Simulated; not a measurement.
The parent structure is Si (space group Ia-3, No. 206; a = 6.6014 Å).

Structures relaxed with the program, PBEsol, PAW, cutoff 420 eV, no spin-orbit coupling, earlier PAW set.

Base:

Simulated powder pattern, Cu Kα1, λ = 1.54056 Å (kinematic, ideal powder, no thermal factors, no anomalous dispersion; the 10 strongest lines at most, above 2 %, up to 2θ = 90°):

| 2θ (°) | I/Imax (%) | hkl |
|---|---|---|
| 26.99 | 17 | (200) |
| 33.22 | 100 | (211) |
| 51.77 | 70 | (321) |
| 55.65 | 18 | (400) |
| 59.35 | 5.6 | (411) |
| 66.36 | 5.9 | (332) |
| 73.02 | 7.9 | (413) |
| 79.45 | 12 | (512) |
| 82.61 | 8.2 | (440) |
| 88.87 | 5.1 | (600) |

The change: hydrostatic tension (pressure −2 GPa).

After the change:

Simulated powder pattern, Cu Kα1, λ = 1.54056 Å (kinematic, ideal powder, no thermal factors, no anomalous dispersion; the 10 strongest lines at most, above 2 %, up to 2θ = 90°):

```tsv
2θ (°)	d (Å)	I/Imax (%)	hkl
26.78	3.326	18	(200)
32.95	2.716	100	(211)
51.35	1.778	71	(321)
55.18	1.663	18	(400)
58.85	1.568	5.8	(411)
65.79	1.418	5.6	(332)
72.37	1.305	8.5	(413)
78.72	1.215	12	(512)
81.84	1.176	8.0	(440)
88.01	1.109	5.3	(600)
```

The indices refer to the base's conventional cell; one index is shown for lines that coincide.

Load acts through the strain it causes; cell and atoms are relaxed under it. Stability against distortions was not tested. This is not the structure that Si has at room temperature and ambient pressure.
